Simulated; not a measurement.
The parent structure is Mg$_{2}$FeH$_{6}$ (space group Fm-3m, No. 225; a = 6.3440 Å).

The values are results of an electronic-structure code, PBEsol, PAW, cutoff 420 eV, scalar-relativistic without spin-orbit coupling, not measurements.

For the base:

The band gap comes out as 1.80 eV.

Modification: a negative pressure of −2 GPa.

What does the calculation give for the band gap after the change?

The band gap decreases by 0.02 eV, from 1.80 eV to 1.78 eV.

Each relaxation kept the symmetry of its starting cell; stability was not tested. Starting moments died away in a run here; a magnetic solution may still exist. No spin polarisation for Mg2FeH6.
